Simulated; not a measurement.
A computed series for CuCl: alloy series

Start from CuCl in the zinc blende structure (space group F-43m, No. 216).

Space group F-43m (No. 216); a = 5.2897 Å, b = 5.2897 Å, c = 5.2897 Å, α = 90.00°, β = 90.00°, γ = 90.00°

```tsv
atom	site	symmetry	x	y	z
Cu	4a	-43m	0.0000	0.0000	0.0000
Cl	4d	-43m	0.7500	0.7500	0.7500
```
(The calculation used a cell of 2 atoms; values per cell refer to that cell.)

The other end (x = 1) is FeCl in the zinc blende structure (space group F-43m, No. 216; ferromagnetic; a hypothetical phase, not in the database extracts checked): 17.77 Å³/atom, gap zero; this end may not be an ambient phase.

Fe replaces a fraction x of Cu; each row is one arrangement (x, atoms in the cell, starting space group or random), fully relaxed.

The values are results of an electronic-structure code, PBEsol, PAW, cutoff 420 eV, spin-orbit coupling left out, not measurements.

Notes on the quantities. mixing energy: to 0.01 eV only: unlike meshes or grids; against an end that may be hypothetical.

```
case                           largest site moment  mixing energy     density
-----------------------------  -------------------  -------------  ----------
base                                       0.00 μB              –  4.44 g/cm³
x(Fe) = 0.25, 8 atoms, I-42m               2.58 μB  +0.03 eV/atom  4.32 g/cm³
x(Fe) = 0.333, 6 atoms, I-4m2           (withheld)     (withheld)  4.33 g/cm³
x(Fe) = 0.667, 6 atoms, P3m1               2.97 μB  -0.21 eV/atom  4.39 g/cm³
```

Q: What belongs in the blanks?

A: 
- x(Fe) = 0.333, 6 atoms, I-4m2, largest site moment: 2.60 μB
- x(Fe) = 0.333, 6 atoms, I-4m2, mixing energy: +0.04 eV/atom

Each cell is one ordered arrangement of few atoms, which overstates ordering effects compared with a random alloy. Stability against distortions was not tested. No Hubbard U is applied and the magnetic state is the run's own (FeCu3Cl4 ferromagnetic; FeCl ferromagnetic; FeCu2Cl3 ferromagnetic; Fe2CuCl3 ferromagnetic); other magnetic orders, which need larger cells, were not tried and can change the gap. Spin-polarised in the final run: FeCu3Cl4, FeCl, FeCu2Cl3 and Fe2CuCl3; the other runs are not. Under x(Fe) = 0.667, 6 atoms, P3m1 the cell changed shape so far that it is another structure.
